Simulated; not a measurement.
Consider the energy of the reaction as written. Reaction: 2 cell B + 1/2 O2 (gas) → cell A + 1/2 N2 (gas). A negative value means that the right-hand side lies lower.

Cell A: a cell of composition Ti40N39O, 4.93 g/cm³, cell B doubled along a with one N near a grain boundary replaced by O, with a, b and their angle held at those of TiN (rock salt, Fm-3m); metallic (partly filled levels) with PBE; spin state with PBE: no moments, k-point mesh 3×3×2.
```yaml
crystal:
  lattice:
    - [8.49406, 0.00000, 0.00002]
    - [0.00000, 6.71514, 0.00737]
    - [0.00004, 0.01737, 14.62495]
  atoms:
    - { symbol: Ti, position: [0.02179, 0.99370, 0.29237] }
    - { symbol: Ti, position: [0.27084, 0.66818, 0.32890] }
    - { symbol: Ti, position: [0.27084, 0.11064, 0.42366] }
    - { symbol: Ti, position: [0.02133, 0.80135, 0.46754] }
    - { symbol: N, position: [0.02060, 0.10121, 0.42514] }
    - { symbol: N, position: [0.27084, 0.79649, 0.47103] }
    - { symbol: N, position: [0.27084, 0.00318, 0.28993] }
    - { symbol: N, position: [0.02086, 0.68578, 0.32993] }
    - { symbol: Ti, position: [0.02076, 0.40639, 0.40009] }
    - { symbol: N, position: [0.27084, 0.40348, 0.39621] }
    - { symbol: Ti, position: [0.27082, 0.49561, 0.53207] }
    - { symbol: Ti, position: [0.02119, 0.18815, 0.57653] }
    - { symbol: N, position: [0.02072, 0.50227, 0.52873] }
    - { symbol: N, position: [0.27083, 0.19590, 0.57369] }
    - { symbol: Ti, position: [0.27085, 0.89133, 0.59983] }
    - { symbol: Ti, position: [0.02157, 0.63180, 0.67145] }
    - { symbol: N, position: [0.02088, 0.89442, 0.60324] }
    - { symbol: N, position: [0.27083, 0.61053, 0.67061] }
    - { symbol: Ti, position: [0.27085, 0.30083, 0.70704] }
    - { symbol: N, position: [0.02066, 0.29401, 0.70760] }
    - { symbol: Ti, position: [0.01979, 0.49479, 0.20703] }
    - { symbol: Ti, position: [0.27082, 0.18709, 0.17461] }
    - { symbol: Ti, position: [0.27081, 0.59965, 0.07464] }
    - { symbol: Ti, position: [0.02425, 0.30322, 0.03249] }
    - { symbol: N, position: [0.02109, 0.60489, 0.07443] }
    - { symbol: N, position: [0.27083, 0.29487, 0.03044] }
    - { symbol: N, position: [0.27084, 0.49765, 0.20831] }
    - { symbol: N, position: [0.02077, 0.18535, 0.16951] }
    - { symbol: Ti, position: [0.00947, 0.90724, 0.10000] }
    - { symbol: O, position: [0.27078, 0.90426, 0.10207] }
    - { symbol: Ti, position: [0.27082, 0.00249, 0.96688] }
    - { symbol: Ti, position: [0.02262, 0.69020, 0.92427] }
    - { symbol: N, position: [0.02048, 0.00406, 0.97157] }
    - { symbol: N, position: [0.27083, 0.70100, 0.92617] }
    - { symbol: Ti, position: [0.27083, 0.39638, 0.90011] }
    - { symbol: Ti, position: [0.01992, 0.13174, 0.83010] }
    - { symbol: N, position: [0.02052, 0.39780, 0.89648] }
    - { symbol: N, position: [0.27083, 0.11507, 0.83095] }
    - { symbol: Ti, position: [0.27083, 0.80865, 0.79342] }
    - { symbol: N, position: [0.02096, 0.79891, 0.79209] }
    - { symbol: Ti, position: [0.51991, 0.99372, 0.29237] }
    - { symbol: Ti, position: [0.77083, 0.66857, 0.32865] }
    - { symbol: Ti, position: [0.77083, 0.11063, 0.42288] }
    - { symbol: Ti, position: [0.52034, 0.80135, 0.46755] }
    - { symbol: N, position: [0.52108, 0.10121, 0.42515] }
    - { symbol: N, position: [0.77084, 0.79627, 0.47118] }
    - { symbol: N, position: [0.77085, 0.00356, 0.29208] }
    - { symbol: N, position: [0.52082, 0.68579, 0.32993] }
    - { symbol: Ti, position: [0.52092, 0.40640, 0.40009] }
    - { symbol: N, position: [0.77083, 0.40357, 0.39627] }
    - { symbol: Ti, position: [0.77085, 0.49599, 0.53225] }
    - { symbol: Ti, position: [0.52048, 0.18817, 0.57653] }
    - { symbol: N, position: [0.52095, 0.50227, 0.52871] }
    - { symbol: N, position: [0.77084, 0.19669, 0.57431] }
    - { symbol: Ti, position: [0.77082, 0.89199, 0.59959] }
    - { symbol: Ti, position: [0.52009, 0.63177, 0.67147] }
    - { symbol: N, position: [0.52078, 0.89441, 0.60324] }
    - { symbol: N, position: [0.77083, 0.61180, 0.67032] }
    - { symbol: Ti, position: [0.77082, 0.30385, 0.70708] }
    - { symbol: N, position: [0.52101, 0.29405, 0.70760] }
    - { symbol: Ti, position: [0.52189, 0.49474, 0.20703] }
    - { symbol: Ti, position: [0.77084, 0.17551, 0.17228] }
    - { symbol: Ti, position: [0.77084, 0.60745, 0.07516] }
    - { symbol: Ti, position: [0.51743, 0.30327, 0.03249] }
    - { symbol: N, position: [0.52056, 0.60491, 0.07444] }
    - { symbol: N, position: [0.77083, 0.29772, 0.02837] }
    - { symbol: N, position: [0.77085, 0.50065, 0.20764] }
    - { symbol: N, position: [0.52091, 0.18535, 0.16951] }
    - { symbol: Ti, position: [0.53220, 0.90724, 0.10001] }
    - { symbol: N, position: [0.77083, 0.90441, 0.10418] }
    - { symbol: Ti, position: [0.77082, 0.99989, 0.96691] }
    - { symbol: Ti, position: [0.51904, 0.69019, 0.92427] }
    - { symbol: N, position: [0.52116, 0.00406, 0.97159] }
    - { symbol: N, position: [0.77083, 0.69846, 0.92528] }
    - { symbol: Ti, position: [0.77084, 0.39419, 0.90049] }
    - { symbol: Ti, position: [0.52174, 0.13172, 0.83011] }
    - { symbol: N, position: [0.52115, 0.39780, 0.89648] }
    - { symbol: N, position: [0.77083, 0.11415, 0.83011] }
    - { symbol: Ti, position: [0.77083, 0.80672, 0.79315] }
    - { symbol: N, position: [0.52070, 0.79891, 0.79210] }
```

Cell B: a cell of composition Ti20N20, 4.92 g/cm³, two rock-salt grains meeting at tilt grain boundaries parallel to a and b, with a, b and their angle held at those of TiN (rock salt, Fm-3m); metallic (partly filled levels) with PBE; spin state with PBE: run without spin, k-point mesh 5×3×2.
```
CELL_PARAMETERS angstrom
      4.24703     0.00000     0.00000
      0.00000     6.71514     0.00000
      0.00000     0.00000    14.63747
ATOMIC_POSITIONS crystal
  Ti 0.04166 0.99396 0.29301
  Ti 0.54167 0.66798 0.32937
  Ti 0.54166 0.11104 0.42338
  Ti 0.04166 0.80221 0.46785
  N  0.04166 0.10221 0.42564
  N  0.54166 0.79682 0.47133
  N  0.54166 0.00399 0.29209
  N  0.04166 0.68709 0.32996
  Ti 0.04166 0.40695 0.40019
  N  0.54166 0.40354 0.39632
  Ti 0.54166 0.49779 0.53215
  Ti 0.04166 0.18896 0.57662
  N  0.04166 0.50318 0.52867
  N  0.54166 0.19779 0.57436
  Ti 0.54166 0.89305 0.59981
  Ti 0.04167 0.63202 0.67063
  N  0.04166 0.89646 0.60368
  N  0.54166 0.61291 0.67004
  Ti 0.54166 0.30604 0.70699
  N  0.04166 0.29601 0.70791
  Ti 0.04167 0.49396 0.20699
  Ti 0.54167 0.16798 0.17063
  Ti 0.54167 0.61104 0.07662
  Ti 0.04167 0.30221 0.03215
  N  0.04167 0.60221 0.07436
  N  0.54167 0.29682 0.02867
  N  0.54167 0.50399 0.20791
  N  0.04167 0.18709 0.17004
  Ti 0.04167 0.90695 0.09981
  N  0.54167 0.90354 0.10368
  Ti 0.54167 0.99779 0.96785
  Ti 0.04167 0.68896 0.92338
  N  0.04167 0.00318 0.97133
  N  0.54167 0.69779 0.92564
  Ti 0.54167 0.39305 0.90019
  Ti 0.04167 0.13202 0.82937
  N  0.04167 0.39646 0.89632
  N  0.54167 0.11291 0.82996
  Ti 0.54167 0.80604 0.79301
  N  0.04167 0.79601 0.79209
```

Reference: an isolated N2 molecule (singlet) in a box of 11 × 11 × 13 Å.

Reference: an isolated O2 molecule (triplet) in a box of 11 × 11 × 13 Å.

Plane-wave PAW calculations with the program, its default PAW set, cutoff 420 eV, 500 eV for r2SCAN. The structures are at rest with PBE, within the held lattices; other levels are single points on them. Neutral cells; Fermi-Dirac smearing of at most 0.05 eV in the solids, energies taken to zero width. The lattices are those relaxed with PBE or held as stated, so at other levels the solids can be strained, which adds to the spread. Larger cells are relaxed from a start prepared with the learned potential CHGNet, on a coarser mesh till forces fall under 0.03 eV/Å, which some starts already meet. A dispersion term (D3(BJ), or D4 for r2SCAN) was computed beside these levels and is taken off wherever the name lacks it. The PAW files were made for PBE and serve at the other functionals too. Space groups of crystals are read within 0.01 Å. No zero-point or thermal terms. Cells are local rest points, mostly with their start's symmetry. No correction for cell size. The cells' k-point meshes differ in density, so the last digit is unsettled. Cell A has symmetry Pm within 0.02 Å and got no random move, so less symmetric positions, which may lie lower, weren't tried. Cell B has symmetry Pnma within 0.02 Å and got no random move, so less symmetric positions, which may lie lower, weren't tried.

Task: Give the value at the level r2SCAN.

Result: -1.92 eV, for 2 cell B + 1/2 O2 (gas) → cell A + 1/2 N2 (gas).

Task: List the value at the remaining levels and say how far they part.

Result: 
```tsv
Functional	value (eV)	less r2SCAN
PBE	-1.91	0.01
```

The levels shown span only 0.01 eV, too little to tell them apart.
